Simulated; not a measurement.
Given:

```yaml
crystal:
  lattice:
    - [5.71370, 0.00000, 0.00000]
    - [0.00000, 5.71370, 0.00000]
    - [2.85685, -2.85685, 4.04019]
  atoms:
    - { symbol: Mg, position: [0.75000, 0.75000, 0.50000] }
    - { symbol: Mg, position: [0.00000, 0.00000, 0.00000] }
    - { symbol: Al, position: [0.87500, 0.37500, 0.75000] }
    - { symbol: Al, position: [0.37500, 0.37500, 0.25000] }
    - { symbol: Al, position: [0.37500, 0.37500, 0.75000] }
    - { symbol: Al, position: [0.37500, 0.87500, 0.25000] }
    - { symbol: O, position: [0.13872, 0.58384, 0.72256] }
    - { symbol: O, position: [0.16616, 0.61128, 0.22256] }
    - { symbol: O, position: [0.13872, 0.13872, 0.72256] }
    - { symbol: O, position: [0.61128, 0.61128, 0.22256] }
    - { symbol: O, position: [0.58384, 0.13872, 0.27744] }
    - { symbol: O, position: [0.61128, 0.16616, 0.77744] }
    - { symbol: O, position: [0.13872, 0.13872, 0.27744] }
    - { symbol: O, position: [0.61128, 0.61128, 0.77744] }
```

Space group of this cell: Fd-3m, spinel. The cell is taken as given.

Level of theory: r2SCAN (plane waves, PAW).

The current runs along the normal of the first two printed vectors; no spin-orbit coupling. Scaled by the factor s: both lengths across the current (ions clamped). Meshes 8×8×8 and 6×6 across the current in all rows.

| s | mean pressure (GPa) | band gap (eV) |
|---|---|---|
| 0.98 | 9.7 | ? |
| 1.00 | 0.4 | 6.21 |
| 1.02 | -7.2 | 5.81 |

Take the slope of the band gap against ln s from the two given rows, extrapolate to s = 0.98, and say what the run there gives.

Slope = (5.81 − 6.21) / ln 1.02 = -20.2 eV. The line gives 6.21 + (-20.2) × ln 0.98 = 6.62 eV. The run gives 6.58 eV, 0.04 eV under the line, 9 % of the predicted step.
